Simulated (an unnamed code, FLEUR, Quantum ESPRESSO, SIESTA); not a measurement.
One structure in several programs: CoO (R3m, 4 atoms in the cell)

Self-consistent single point.

```
CoO
1.0
    1.62689     0.93929     5.21199
   -1.62689     0.93929     5.21199
    0.00000    -1.87858     5.21199
Co O
2 2
Direct
  0.99949   0.99949   0.99949
  0.49950   0.49950   0.49950
  0.37550   0.37550   0.37550
  0.87553   0.87553   0.87553
```
Moments meant for the start (each program seeds them in its own way; μB, in the order of the atoms Co Co O O): 3.0 3.0 0.0 0.0.

All programs got the same cell, k-point mesh and kind of occupations, and the same starting moments (in the unnamed code's words: kpoints.mp_grid.grid = 8 8 8; magnetization.spin_polarized = true; scf.occupations.method = fermi_dirac; scf.occupations.width = 0.05 eV); potentials, basis and cutoffs are each program's usual ones.

| code | model | pressure (GPa) | largest force (eV/Å) | size of the net moment (μB/atom) | k-points | cutoff |
|---|---|---|---|---|---|---|
| unnamed code | LDA (PW92), PAW files made with PBE | -22.72 | 0.083 | 0.00 | 65 | default |
| Quantum ESPRESSO | LDA (PZ), GBRV 1.5 ultrasoft (LDA) pseudopotentials | -18.89 | 0.166 | 1.46 | 65 | 50 Ry |
| SIESTA | LDA PW92, numerical atomic orbitals DZP, PseudoDojo LDA standard norm-conserving potentials (rewritten from UPF to PSML) | -22.72 | 0.209 | 1.42 | 296 | grid 300 Ry |
| FLEUR | LDA (Perdew-Zunger), all-electron FLAPW (FLEUR), scalar-relativistic valence | – | 0.135 | 1.38 | 65 | Kmax 4.8 1/bohr |

A dash marks a value that a program does not give, or that is left out as unsure.

The magnetic states differ: the unnamed code left the ferromagnetic start and ended antiferromagnetic (about +2 and -2 μB on the two Co atoms), while the other programs stayed ferromagnetic. Its pressure and forces therefore belong to another state than theirs.

The spread over the programs that give each value: pressure within 3.83 GPa; largest force within 0.126 eV/Å; size of the net moment within 1.46 μB/atom.

The starting cell comes from a database of computed structures (which also holds hypothetical and non-ambient phases and stackings; here Co is tetrahedrally coordinated, unlike in the usual rock-salt CoO), without a prior relaxation at this level. Its lattice was rescaled by a random factor within 2.5 % of one. On the unnamed code's run: The magnetic order is the one reached from the typed start; others were not searched systematically. The program warned that a starting moment was not kept. In the base run, with a pressure of about -22 GPa the cell is away from its equilibrium volume at this level.

Q: Why do the programs differ, and what cannot be compared?

A: the unnamed code's run is antiferromagnetic and the others are ferromagnetic, so its pressure, forces and net moment do not test the programs against each other. Further differences can come from the potentials, where these differ, and from what each basis and cutoff leave unconverged. The valence holds different numbers of electrons (unnamed code 46, Quantum ESPRESSO 46, SIESTA 46, FLEUR 42). The zero of total energies and Fermi levels follows the potentials and each program's conventions, so they are not compared here. SIESTA uses small atom-centred bases, whose incompleteness enters pressures, forces and empty levels differently from a plane-wave cutoff. FLEUR treats all electrons, but the usual bases taken here (sphere radii, linearisation, local orbitals, empty states) were not tested for convergence, so the values are no reference for the others. The unnamed code's pressure is given at a fixed set of plane waves, as the other plane-wave codes print theirs; with its correction for the finite basis it is -22.16 GPa (the shift of 0.57 GPa shows how far the cutoff is from converged). The same LDA comes in different parametrisations, which differ slightly. Site moments depend on each program's spheres or projections; the total moment of the cell does not. The programs reduce the same mesh by symmetry to different extents, which changes the work and not the result.

Left out of this page: ABINIT and GPAW (failed or unconverged).

Keys are those of the unnamed code.
